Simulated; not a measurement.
Start of a relaxation of Zn(O,S) alloy cell Zn8O3S5 (wurtzite start), prepared with a machine-learned potential:

```
CELL_PARAMETERS angstrom
      7.28487    -0.00260    -0.00102
     -0.00225     6.28401     0.00087
     -0.00084     0.00082     5.91569
ATOMIC_POSITIONS crystal
  Zn 0.03290 0.35888 0.97196
  Zn 0.46815 0.30926 0.98140
  Zn 0.22179 0.85759 0.02565
  Zn 0.77883 0.80605 0.97953
  Zn 0.24341 0.12594 0.53343
  Zn 0.75399 0.17307 0.49178
  Zn 0.47003 0.68485 0.48226
  Zn 0.03177 0.68426 0.53282
  S  0.01887 0.34537 0.37149
  S  0.48166 0.32581 0.37465
  O  0.24008 0.83964 0.37320
  S  0.75847 0.81882 0.37451
  O  0.23811 0.15132 0.87714
  S  0.75955 0.17131 0.88257
  S  0.48122 0.67302 0.87785
  O  0.02119 0.67482 0.87776
```

All values below come from PBE (plane waves to 420 eV, PAW). Scalar-relativistic, without spin–orbit coupling. Its k-point mesh 3×4×4, Fermi–Dirac width 0.01 eV.

Held fixed: nothing of the cell; free forces relaxed under 0.03 eV/Å.

### Question
What does it relax into, and how much energy is released?

### Answer
The energy falls by 0.050 eV, and the end has space group P1.

```
CELL_PARAMETERS angstrom
      7.31429    -0.02024     0.00166
     -0.01749     6.23073     0.00070
      0.00134     0.00065     5.89985
ATOMIC_POSITIONS crystal
  Zn 0.02975 0.35892 0.97534
  Zn 0.47062 0.30667 0.97690
  Zn 0.22454 0.85624 0.03358
  Zn 0.77717 0.80771 0.97790
  Zn 0.24671 0.12761 0.53786
  Zn 0.75482 0.17661 0.47936
  Zn 0.46935 0.68290 0.47866
  Zn 0.02699 0.68291 0.53595
  S  0.02188 0.34204 0.37430
  S  0.48323 0.32286 0.37140
  O  0.24023 0.83853 0.38384
  S  0.75813 0.81971 0.37346
  O  0.23788 0.15479 0.88008
  S  0.76004 0.17189 0.87217
  S  0.48056 0.67436 0.87682
  O  0.01810 0.67625 0.88040
```
